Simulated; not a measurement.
Consider FeS₂ (space group Pnnm, No. 58; non-magnetic).

```xyz
6
Lattice="4.4388 0.0000 0.0000 0.0000 5.4094 0.0000 0.0000 0.0000 3.3897" Properties=species:S:1:pos:R:3 pbc="T T T"
Fe     0.0000     0.0000     0.0000
Fe     2.2194     2.7047     1.6948
S      0.9156     2.0295     0.0000
S      3.1351     0.6753     1.6948
S      1.3038     4.7342     1.6948
S      3.5232     3.3800     0.0000
```

Method: PBE, PAW, cutoff 420 eV, spin-orbit coupling left out.

Before the change:

```
Property           Result
---------------  --------
Volume per atom  13.57 Å³
```

One thing is altered: Cd takes the place of Fe on all its sites; the structure is relaxed again.

Tabulated Pauling electronegativity and covalent radius: Fe 1.83, 1.32 Å; Cd 1.69, 1.44 Å.

### Question
How does this affect the volume per atom?

### Answer
The volume per atom goes up by 8.87 Å³, from 13.57 Å³ to 22.44 Å³.

Whether these cells are dynamically stable was not tested. As relaxed here, CdS2 is a hypothetical phase, not in the database extracts checked. Seeded moments were not kept for the base. The final runs are not spin-polarised.
